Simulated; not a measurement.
```yaml
crystal:
  lattice:
    - [0.00000, 4.16785, 4.16785]
    - [4.16785, 0.00000, 4.16785]
    - [4.16785, 4.16785, 0.00000]
  atoms:
    - { symbol: Ba, position: [0.75000, 0.75000, 0.75000] }
    - { symbol: Ba, position: [0.25000, 0.25000, 0.25000] }
    - { symbol: Ca, position: [0.00000, 0.00000, 0.00000] }
    - { symbol: Mo, position: [0.50000, 0.50000, 0.50000] }
    - { symbol: O, position: [0.72980, 0.72980, 0.27020] }
    - { symbol: O, position: [0.27020, 0.27020, 0.72980] }
    - { symbol: O, position: [0.27020, 0.72980, 0.72980] }
    - { symbol: O, position: [0.72980, 0.27020, 0.27020] }
    - { symbol: O, position: [0.72980, 0.27020, 0.72980] }
    - { symbol: O, position: [0.27020, 0.72980, 0.27020] }
```

The cell is a database entry relaxed within its symmetry; it need not be the phase found at ambient conditions. Dynamical quadrupoles are not included in the interpolation of the phonons between the solved wave vectors.

Task: Is this relaxed cell dynamically stable according to harmonic phonons (finite displacements on a 4×4×4 mesh, DFT at the PBEsol level, k mesh 4×4×4)? If not, where is the strongest instability?

Result: No. The softest mode is 102i cm⁻¹ at q = (0.000, 0.000, 0.000) in fractions of the reciprocal vectors of this cell, and 42 of the 64 wave vectors of the mesh carry a mode beyond 15i cm⁻¹.

The PAW data sets were generated under PBE and serve the other functionals too.
